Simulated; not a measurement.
The reference is SrTiO$_{3}$ in the cubic perovskite structure (space group Pm-3m, No. 221; a = 3.936 Å). Axes: x, y, z lie along the cube axes.

All numbers come from PBE/PAW, no spin-orbit coupling.

Before the change:

| Quantity | Value |
|---|---|
| Smallest direct gap | 2.20 eV |

Now apply this change: uniaxial stress, 8 GPa compression along z; all other stress components relax to zero.

Estimate the effect on the mean lateral Poisson ratio.

The mean lateral Poisson ratio amounts to 0.25.

Estimate the effect on the smallest direct gap.

The smallest direct gap drops by 0.04 eV to 2.16 eV.

Load acts through the strain it causes; cell and atoms are relaxed under it. Beyond what the load breaks, stability against distortions was not tested. All final runs are without spin polarisation. Many cubic perovskites are stable only at high temperature; tilts and polar distortions were not tested.
